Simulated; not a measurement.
A periodic model of molten Al₂₈O₄₄Zr: The frame is taken from the liquid, at a set temperature of 3000 K (mean kinetic temperature of the stretch 2972 K), run with the CHGNet potential and a short-range wall. O atoms were pushed apart under 1.9 Å during the dynamics, to hinder bonds among them. The volume is set by the preparation, not predicted. It is a model cell: composition and starting density were chosen by hand, and all elements were melted together. The stretch lasted under a few ps.

```xyz
73
Lattice="9.2944 0.0000 0.0000 0.0000 9.2944 0.0000 0.0000 0.0000 9.2944" Properties=species:S:1:pos:R:3 pbc="T T T"
Al     6.1380     4.2440     0.8761
Al     7.4598     3.8904     7.4931
Al     0.1191     4.7643     5.3693
Al     1.0254     6.7228     9.0979
Al     3.2988     0.8287     4.8386
Al     0.4033     0.4711     3.2991
Al     7.9396     6.6640     7.9564
Al     4.7583     0.3309     1.3369
Al     7.0845     0.3213     7.6425
Al     4.7521     7.5855     8.6785
Al     0.1558     6.4039     2.6143
Al     5.4641     2.6703     5.8253
Al     0.2909     8.0870     6.0521
Al     7.1063     8.9652     3.6798
Al     7.7741     2.2204     1.3251
Al     5.3887     2.6526     8.7866
Al     4.3425     3.3390     3.3113
Al     2.1837     2.1487     0.0385
Al     1.9641     3.4776     6.9622
Al     4.6637     6.4041     2.3710
Al     3.7126     0.5122     7.9243
Al     5.9771     7.0763     5.3192
Al     8.8075     1.7105     5.5564
Al     7.3864     4.5428     3.4680
Al     2.0461     8.2048     1.8309
Al     7.3822     7.5930     1.0184
Al     0.4882     0.4017     8.7871
Al     2.9548     5.0233     0.4292
O      8.6183     6.5020     0.2482
O      8.2312     3.3950     4.5952
O      5.6086     0.8386     8.0905
O      7.7066     4.1977     1.3648
O      5.9137     8.9689     4.8247
O      6.3385     5.7502     2.1761
O      0.0414     2.0041     0.4949
O      7.6743     8.5764     8.7011
O      3.7570     8.0075     2.4209
O      3.7276     4.9905     2.5554
O      5.0443     7.2086     6.8968
O      3.5686     8.9852     6.3394
O      5.0218     6.2855     4.1363
O      9.0359     5.4091     3.8263
O      7.4337     6.4194     5.7550
O      8.6538     9.2138     5.0397
O      1.7385     6.1834     1.5141
O      9.1337     3.6388     6.9786
O      1.0189     8.0012     3.1575
O      4.0660     1.5593     3.1886
O      6.5752     9.2111     1.8626
O      1.8489     7.7594     5.6050
O      2.8635     6.4791     8.3802
O      1.7545     3.8073     8.7822
O      1.0832     8.4314     0.4625
O      1.9534     4.9510     5.5714
O      2.0549     1.4821     7.8425
O      9.1444     0.1287     7.3361
O      3.5488     8.6362     0.0042
O      5.6863     3.6269     7.1689
O      5.6680     7.2307     0.4333
O      7.9165     7.4437     2.4863
O      5.6158     2.7912     1.8490
O      7.1560     2.6297     8.8612
O      5.7030     3.7194     4.3960
O      1.6040     1.5206     4.8971
O      3.5349     2.5826     6.3204
O      4.6209     4.4200     9.2897
O      0.3263     6.6451     7.3835
O      7.0514     1.4602     6.4162
O      8.2704     1.2169     3.1573
O      1.4854     1.0753     2.0816
O      7.0161     5.2094     8.4995
O      3.9084     1.5879     0.4380
Zr     3.2179     6.3393     6.0806
```

These are PBE, scalar-relativistic without spin-orbit coupling (plane waves to 420 eV, PAW) values and carry that method's errors. Sampling: the zone centre alone; Fermi-Dirac width 0.1 eV; no spin polarisation.

Task: What static pressure (without the ions' kinetic part) does the frame have on this sampling and cutoff?

Result: 4.64 GPa

Task: Give the DFT forces beside those of the CHGNet potential, and the mean absolute difference of the components.

Result: 
```json
[
 {"atom": "Al1", "Fx": "0.37", "Fy": "5.49", "Fz": "2.23", "Fx CHGNet": "-0.06", "Fy CHGNet": "5.07", "Fz CHGNet": "1.34"},
 {"atom": "Al2", "Fx": "-1.12", "Fy": "-1.23", "Fz": "1.80", "Fx CHGNet": "-1.37", "Fy CHGNet": "-0.97", "Fz CHGNet": "1.77"},
 {"atom": "Al3", "Fx": "-1.48", "Fy": "-1.41", "Fz": "0.36", "Fx CHGNet": "-1.38", "Fy CHGNet": "-1.17", "Fz CHGNet": "0.82"},
 {"atom": "Al4", "Fx": "0.24", "Fy": "0.66", "Fz": "-0.61", "Fx CHGNet": "0.58", "Fy CHGNet": "0.58", "Fz CHGNet": "-0.44"},
 {"atom": "Al5", "Fx": "-1.06", "Fy": "0.22", "Fz": "0.91", "Fx CHGNet": "-1.03", "Fy CHGNet": "0.59", "Fz CHGNet": "0.92"},
 {"atom": "Al6", "Fx": "4.99", "Fy": "-1.24", "Fz": "1.06", "Fx CHGNet": "5.11", "Fy CHGNet": "-1.37", "Fz CHGNet": "1.40"},
 {"atom": "Al7", "Fx": "-1.85", "Fy": "-1.47", "Fz": "-0.90", "Fx CHGNet": "-2.05", "Fy CHGNet": "-0.92", "Fz CHGNet": "-1.22"},
 {"atom": "Al8", "Fx": "0.17", "Fy": "-1.50", "Fz": "3.46", "Fx CHGNet": "-0.56", "Fy CHGNet": "-0.71", "Fz CHGNet": "3.20"},
 {"atom": "Al9", "Fx": "1.99", "Fy": "2.25", "Fz": "-3.05", "Fx CHGNet": "1.55", "Fy CHGNet": "2.36", "Fz CHGNet": "-3.17"},
 {"atom": "Al10", "Fx": "-8.92", "Fy": "0.13", "Fz": "-11.60", "Fx CHGNet": "-8.94", "Fy CHGNet": "0.55", "Fz CHGNet": "-11.63"},
 {"atom": "Al11", "Fx": "0.53", "Fy": "4.22", "Fz": "-2.54", "Fx CHGNet": "0.40", "Fy CHGNet": "3.98", "Fz CHGNet": "-2.53"},
 {"atom": "Al12", "Fx": "0.04", "Fy": "-0.88", "Fz": "-0.61", "Fx CHGNet": "-0.02", "Fy CHGNet": "-0.75", "Fz CHGNet": "-0.45"},
 {"atom": "Al13", "Fx": "-1.39", "Fy": "0.81", "Fz": "1.51", "Fx CHGNet": "-1.09", "Fy CHGNet": "0.62", "Fz CHGNet": "1.42"},
 {"atom": "Al14", "Fx": "2.90", "Fy": "1.50", "Fz": "-3.42", "Fx CHGNet": "2.40", "Fy CHGNet": "1.15", "Fz CHGNet": "-3.04"},
 {"atom": "Al15", "Fx": "0.80", "Fy": "1.42", "Fz": "1.06", "Fx CHGNet": "0.23", "Fy CHGNet": "1.14", "Fz CHGNet": "0.76"},
 {"atom": "Al16", "Fx": "-2.34", "Fy": "-1.87", "Fz": "-1.68", "Fx CHGNet": "-1.98", "Fy CHGNet": "-1.68", "Fz CHGNet": "-1.83"},
 {"atom": "Al17", "Fx": "1.84", "Fy": "0.18", "Fz": "-3.29", "Fx CHGNet": "1.61", "Fy CHGNet": "0.43", "Fz CHGNet": "-2.74"},
 {"atom": "Al18", "Fx": "-1.60", "Fy": "1.42", "Fz": "6.77", "Fx CHGNet": "-1.09", "Fy CHGNet": "1.61", "Fz CHGNet": "6.29"},
 {"atom": "Al19", "Fx": "0.24", "Fy": "-2.26", "Fz": "-0.56", "Fx CHGNet": "0.50", "Fy CHGNet": "-1.80", "Fz CHGNet": "-0.31"},
 {"atom": "Al20", "Fx": "2.04", "Fy": "1.82", "Fz": "2.12", "Fx CHGNet": "1.68", "Fy CHGNet": "1.46", "Fz CHGNet": "1.87"},
 {"atom": "Al21", "Fx": "-0.49", "Fy": "0.59", "Fz": "-2.10", "Fx CHGNet": "-0.30", "Fy CHGNet": "0.46", "Fz CHGNet": "-1.63"},
 {"atom": "Al22", "Fx": "-2.17", "Fy": "3.11", "Fz": "0.11", "Fx CHGNet": "-2.54", "Fy CHGNet": "2.70", "Fz CHGNet": "-0.25"},
 {"atom": "Al23", "Fx": "-1.01", "Fy": "0.11", "Fz": "-0.88", "Fx CHGNet": "-0.96", "Fy CHGNet": "0.36", "Fz CHGNet": "-0.88"},
 {"atom": "Al24", "Fx": "-1.57", "Fy": "-0.44", "Fz": "-2.29", "Fx CHGNet": "-1.62", "Fy CHGNet": "-0.26", "Fz CHGNet": "-1.68"},
 {"atom": "Al25", "Fx": "3.51", "Fy": "1.67", "Fz": "1.22", "Fx CHGNet": "3.44", "Fy CHGNet": "1.43", "Fz CHGNet": "0.77"},
 {"atom": "Al26", "Fx": "-3.74", "Fy": "1.00", "Fz": "-3.85", "Fx CHGNet": "-3.35", "Fy CHGNet": "0.56", "Fz CHGNet": "-4.04"},
 {"atom": "Al27", "Fx": "-0.18", "Fy": "2.97", "Fz": "3.48", "Fx CHGNet": "0.17", "Fy CHGNet": "2.68", "Fz CHGNet": "3.11"},
 {"atom": "Al28", "Fx": "0.71", "Fy": "-0.04", "Fz": "0.42", "Fx CHGNet": "0.79", "Fy CHGNet": "-0.14", "Fz CHGNet": "0.29"},
 {"atom": "O29", "Fx": "1.68", "Fy": "0.26", "Fz": "2.88", "Fx CHGNet": "1.96", "Fy CHGNet": "0.49", "Fz CHGNet": "2.89"},
 {"atom": "O30", "Fx": "1.42", "Fy": "-0.66", "Fz": "2.21", "Fx CHGNet": "1.67", "Fy CHGNet": "-0.49", "Fz CHGNet": "1.88"},
 {"atom": "O31", "Fx": "-6.33", "Fy": "0.17", "Fz": "2.31", "Fx CHGNet": "-6.18", "Fy CHGNet": "0.00", "Fz CHGNet": "2.39"},
 {"atom": "O32", "Fx": "5.61", "Fy": "-3.83", "Fz": "4.67", "Fx CHGNet": "4.99", "Fy CHGNet": "-3.54", "Fz CHGNet": "4.76"},
 {"atom": "O33", "Fx": "-0.87", "Fy": "-2.43", "Fz": "1.00", "Fx CHGNet": "-0.88", "Fy CHGNet": "-2.09", "Fz CHGNet": "0.89"},
 {"atom": "O34", "Fx": "-1.60", "Fy": "-1.65", "Fz": "0.64", "Fx CHGNet": "-0.79", "Fy CHGNet": "-1.62", "Fz CHGNet": "0.27"},
 {"atom": "O35", "Fx": "1.28", "Fy": "-2.57", "Fz": "-2.52", "Fx CHGNet": "1.67", "Fy CHGNet": "-2.85", "Fz CHGNet": "-1.71"},
 {"atom": "O36", "Fx": "-0.32", "Fy": "-4.93", "Fz": "3.48", "Fx CHGNet": "0.30", "Fy CHGNet": "-4.84", "Fz CHGNet": "3.64"},
 {"atom": "O37", "Fx": "0.43", "Fy": "0.55", "Fz": "-1.10", "Fx CHGNet": "0.61", "Fy CHGNet": "0.74", "Fz CHGNet": "-1.11"},
 {"atom": "O38", "Fx": "-2.08", "Fy": "-3.90", "Fz": "-1.48", "Fx CHGNet": "-2.04", "Fy CHGNet": "-4.04", "Fz CHGNet": "-1.58"},
 {"atom": "O39", "Fx": "0.44", "Fy": "-1.65", "Fz": "1.00", "Fx CHGNet": "0.31", "Fy CHGNet": "-1.28", "Fz CHGNet": "1.26"},
 {"atom": "O40", "Fx": "0.61", "Fy": "2.96", "Fz": "-0.57", "Fx CHGNet": "0.52", "Fy CHGNet": "2.46", "Fz CHGNet": "-0.76"},
 {"atom": "O41", "Fx": "-1.65", "Fy": "0.81", "Fz": "3.40", "Fx CHGNet": "-1.40", "Fy CHGNet": "1.28", "Fz CHGNet": "3.44"},
 {"atom": "O42", "Fx": "-0.25", "Fy": "-0.48", "Fz": "0.67", "Fx CHGNet": "-0.33", "Fy CHGNet": "-0.74", "Fz CHGNet": "0.39"},
 {"atom": "O43", "Fx": "3.65", "Fy": "-0.69", "Fz": "2.28", "Fx CHGNet": "3.75", "Fy CHGNet": "-0.83", "Fz CHGNet": "2.50"},
 {"atom": "O44", "Fx": "0.33", "Fy": "-1.30", "Fz": "-1.86", "Fx CHGNet": "0.30", "Fy CHGNet": "-0.98", "Fz CHGNet": "-1.67"},
 {"atom": "O45", "Fx": "-1.00", "Fy": "-0.55", "Fz": "-1.93", "Fx CHGNet": "-1.11", "Fy CHGNet": "-0.35", "Fz CHGNet": "-1.66"},
 {"atom": "O46", "Fx": "2.28", "Fy": "0.30", "Fz": "-2.23", "Fx CHGNet": "1.84", "Fy CHGNet": "0.20", "Fz CHGNet": "-2.15"},
 {"atom": "O47", "Fx": "-1.49", "Fy": "-0.56", "Fz": "0.93", "Fx CHGNet": "-1.87", "Fy CHGNet": "-0.26", "Fz CHGNet": "1.02"},
 {"atom": "O48", "Fx": "-1.20", "Fy": "-0.70", "Fz": "3.34", "Fx CHGNet": "-1.00", "Fy CHGNet": "-1.04", "Fz CHGNet": "3.01"},
 {"atom": "O49", "Fx": "-2.93", "Fy": "1.59", "Fz": "-1.32", "Fx CHGNet": "-2.58", "Fy CHGNet": "1.50", "Fz CHGNet": "-1.07"},
 {"atom": "O50", "Fx": "1.99", "Fy": "-3.32", "Fz": "-0.77", "Fx CHGNet": "1.75", "Fy CHGNet": "-2.37", "Fz CHGNet": "-0.52"},
 {"atom": "O51", "Fx": "-0.32", "Fy": "-2.31", "Fz": "0.04", "Fx CHGNet": "-0.43", "Fy CHGNet": "-2.12", "Fz CHGNet": "0.11"},
 {"atom": "O52", "Fx": "2.77", "Fy": "1.76", "Fz": "0.69", "Fx CHGNet": "2.64", "Fy CHGNet": "1.78", "Fz CHGNet": "0.29"},
 {"atom": "O53", "Fx": "-0.93", "Fy": "-0.99", "Fz": "-2.78", "Fx CHGNet": "-1.13", "Fy CHGNet": "-0.96", "Fz CHGNet": "-2.61"},
 {"atom": "O54", "Fx": "-1.64", "Fy": "-3.26", "Fz": "1.48", "Fx CHGNet": "-2.38", "Fy CHGNet": "-3.38", "Fz CHGNet": "0.88"},
 {"atom": "O55", "Fx": "-0.84", "Fy": "-2.32", "Fz": "-0.71", "Fx CHGNet": "-1.24", "Fy CHGNet": "-2.54", "Fz CHGNet": "-0.75"},
 {"atom": "O56", "Fx": "-0.21", "Fy": "0.37", "Fz": "-5.15", "Fx CHGNet": "-0.53", "Fy CHGNet": "0.16", "Fz CHGNet": "-4.78"},
 {"atom": "O57", "Fx": "1.03", "Fy": "1.19", "Fz": "-0.62", "Fx CHGNet": "0.94", "Fy CHGNet": "1.59", "Fz CHGNet": "-0.40"},
 {"atom": "O58", "Fx": "0.65", "Fy": "0.17", "Fz": "0.55", "Fx CHGNet": "0.65", "Fy CHGNet": "-0.03", "Fz CHGNet": "0.46"},
 {"atom": "O59", "Fx": "8.22", "Fy": "-3.08", "Fz": "9.56", "Fx CHGNet": "8.39", "Fy CHGNet": "-3.13", "Fz CHGNet": "9.47"},
 {"atom": "O60", "Fx": "3.73", "Fy": "0.35", "Fz": "7.24", "Fx CHGNet": "3.70", "Fy CHGNet": "0.19", "Fz CHGNet": "6.74"},
 {"atom": "O61", "Fx": "1.21", "Fy": "0.20", "Fz": "-1.57", "Fx CHGNet": "1.49", "Fy CHGNet": "0.34", "Fz CHGNet": "-1.44"},
 {"atom": "O62", "Fx": "-0.77", "Fy": "-0.45", "Fz": "1.05", "Fx CHGNet": "-0.47", "Fy CHGNet": "-0.84", "Fz CHGNet": "1.03"},
 {"atom": "O63", "Fx": "-0.49", "Fy": "-0.72", "Fz": "0.23", "Fx CHGNet": "-0.21", "Fy CHGNet": "-0.75", "Fz CHGNet": "0.16"},
 {"atom": "O64", "Fx": "-2.64", "Fy": "-0.30", "Fz": "-0.25", "Fx CHGNet": "-2.59", "Fy CHGNet": "-0.70", "Fz CHGNet": "-0.37"},
 {"atom": "O65", "Fx": "1.38", "Fy": "0.31", "Fz": "-1.10", "Fx CHGNet": "1.35", "Fy CHGNet": "0.11", "Fz CHGNet": "-1.25"},
 {"atom": "O66", "Fx": "-1.53", "Fy": "-1.03", "Fz": "-0.20", "Fx CHGNet": "-1.74", "Fy CHGNet": "-0.81", "Fz CHGNet": "0.11"},
 {"atom": "O67", "Fx": "-0.14", "Fy": "0.63", "Fz": "-1.66", "Fx CHGNet": "0.02", "Fy CHGNet": "0.64", "Fz CHGNet": "-1.65"},
 {"atom": "O68", "Fx": "1.54", "Fy": "3.56", "Fz": "-3.83", "Fx CHGNet": "1.92", "Fy CHGNet": "3.31", "Fz CHGNet": "-3.58"},
 {"atom": "O69", "Fx": "-4.46", "Fy": "2.08", "Fz": "-1.73", "Fx CHGNet": "-4.64", "Fy CHGNet": "1.98", "Fz CHGNet": "-1.61"},
 {"atom": "O70", "Fx": "2.65", "Fy": "-1.24", "Fz": "-0.93", "Fx CHGNet": "2.31", "Fy CHGNet": "-0.94", "Fz CHGNet": "-1.38"},
 {"atom": "O71", "Fx": "0.23", "Fy": "1.20", "Fz": "-1.85", "Fx CHGNet": "0.12", "Fy CHGNet": "1.18", "Fz CHGNet": "-1.88"},
 {"atom": "O72", "Fx": "-1.06", "Fy": "3.24", "Fz": "-2.49", "Fx CHGNet": "-0.83", "Fy CHGNet": "2.58", "Fz CHGNet": "-2.10"},
 {"atom": "Zr73", "Fx": "0.16", "Fy": "6.00", "Fz": "-0.11", "Fx CHGNet": "1.06", "Fy CHGNet": "5.03", "Fz CHGNet": "0.28"}
]
```
(forces in eV/Å)
Mean absolute difference 0.253 eV/Å against an r.m.s. DFT component of 2.50 eV/Å.
